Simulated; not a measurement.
The reference is a hypothetical crystal of B (space group Cmce, No. 64), not boron's stable form, which is built of B12 icosahedra.

```xyz
4
Lattice="1.4690 -2.6622 0.0000 1.4690 2.6622 0.0000 0.0000 0.0000 3.2639" Properties=species:S:1:pos:R:3 pbc="T T T"
B      1.4690     0.8303     1.9262
B      1.4690    -0.8303     1.3377
B      1.4690    -1.8319     2.9696
B      1.4690     1.8319     0.2943
```

Cartesian axes are those of the cell as printed.

Calculations: PBE/PAW, without spin-orbit coupling.

Before the change:

| Property | Result |
|---|---|
| Pressure | 0.0 GPa |
| Space group | Cmce (No. 64) |

Now apply this change: strain tensor (xx, yy, zz, yz, xz, xy) = (+1.41, +1.71, +0.23, +1.15, −2.08, +0.21) %; the atoms relax in the strained cell.

Task: How does this affect the pressure?

Result: The pressure goes from zero to -7.7 GPa.

Task: What happens to the space group?

Result: The space group changes from Cmce (No. 64) to P-1 (No. 2).

For a metal this mesh is rough: anisotropic stresses are uncertain by several tenths of a GPa, and small strain energies follow. Relaxations keep the symmetry of their start, so a distortion to a lower symmetry or another phase is not found.
